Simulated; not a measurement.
This concerns the strain energy of C, cell A over cell B. The value is E(A) − E(B), in meV per atom.

A: C (R-3m), 24 atoms in the cell, strained: lattice held at the given values, k-point mesh 7×7×5 on the run's own vectors.
```xyz
24
Lattice="5.0206 0.0000 0.0000 -2.5103 4.3479 0.0000 0.0000 0.0000 6.5374" Properties=species:S:1:pos:R:3 pbc="T T T"
C      3.7654     0.7247     2.1763
C      0.0000     0.0000     1.6372
C      2.5103     2.8986     2.1763
C      1.2551     0.7247     3.8163
C      0.0000     0.0000    -0.0028
C      3.7654     0.7247     3.8163
C      1.2551     0.7247     2.1763
C      2.5103     2.8986     3.8163
C     -1.2551     3.6233     4.3555
C      0.0000     2.8986     3.8163
C      0.0000     1.4493     4.3555
C      1.2551     3.6233     5.9955
C      0.0000     2.8986     2.1763
C     -1.2551     3.6233     5.9955
C      1.2551     3.6233     4.3555
C      0.0000     1.4493     5.9955
C      1.2551     2.1740    -0.0028
C      2.5103     1.4493     5.9955
C      2.5103     0.0000    -0.0028
C     -1.2551     2.1740     1.6372
C      2.5103     1.4493     4.3555
C      1.2551     2.1740     1.6372
C     -1.2551     2.1740    -0.0028
C      2.5103     0.0000     1.6372
```

B: C (diamond, Fd-3m), 8 atoms in the cell, strained: lattice held at the given values, k-point mesh 8×8×8 on the run's own vectors.
```
CELL_PARAMETERS angstrom
      3.56075     0.00000     0.00000
      0.00000     3.56075     0.00000
      0.00000     0.00000     3.56075
ATOMIC_POSITIONS crystal
  C  0.50000 0.00000 0.50000
  C  0.25000 0.25000 0.25000
  C  0.50000 0.50000 0.00000
  C  0.25000 0.75000 0.75000
  C  0.00000 0.00000 0.00000
  C  0.75000 0.25000 0.75000
  C  0.00000 0.50000 0.50000
  C  0.75000 0.75000 0.25000
```

Computed with an electronic-structure code (plane waves, PAW), the program's default PAW set, cutoff 420 eV, 500 eV for r2SCAN. The structures are at rest with PBE, within the held lattices; other levels are single points on them. HSE06 runs on coarser k-point meshes, mended by the PBE difference between the two meshes. Neutral cells; Fermi-Dirac smearing of at most 0.05 eV in the solids, energies taken to zero width. The lattices are those relaxed with PBE or held as stated, so at other levels the solids can be strained, which adds to the spread. Larger cells are relaxed from a start prepared with the learned potential CHGNet till forces fall under 0.03 eV/Å, which some starts already meet. A dispersion term (D3(BJ), or D4 for r2SCAN) was computed beside these levels and is taken off wherever the name lacks it. The PAW files were made for PBE and serve at the other functionals too. Space groups of crystals are read within 0.01 Å. No zero-point or thermal terms. Cells are local rest points, mostly with their start's symmetry. No phonons were computed, so the higher form may be unstable once its symmetry is let go.

**Question.** What is the computed value (PBE)?

**Answer.** 59 meV/atom for A less B, so C (diamond, Fd-3m) (B) lies lower.

**Question.** What do the other levels give, and how wide is the spread?

**Answer.** 
| Level | value (meV/atom) | less PBE |
|---|---|---|
| r2SCAN | 68 | 9 |
| HSE06 | 79 | 20 |

The levels shown span 20 meV/atom, from PBE (59) to HSE06 (79).

The program is a quantum-chemistry and plane-wave code.
